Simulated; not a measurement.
Consider a (111) superlattice of 6 double layers of BeTe and 6 of HgS (both in the zinc blende type), in-plane lattice that of Ge; the cell holds Be6Te6Hg6S6 (HgS held in this type, which need not be the stable form).

Level of theory: PBE (plane waves to 420 eV, PAW). No spin–orbit coupling; with elements this heavy it can move edges by tenths of an eV. Its k-point mesh 9×9×1, Fermi–Dirac width 0.01 eV.

### Question
Predict its period and gap.

### Answer
period: 41.17 Å
in-plane lattice vector: 4.075 Å
strain of bulk BeTe held on this lattice, in plane and along the normal: +1.75 %, then -0.66 %
strain of bulk HgS held on this lattice, in plane and along the normal: -3.82 %, then +3.37 %
PBE gap of the superlattice over the mesh and listed points off it: closed, bands overlapping by 0.1 eV, a closing that PBE's small gaps can cause
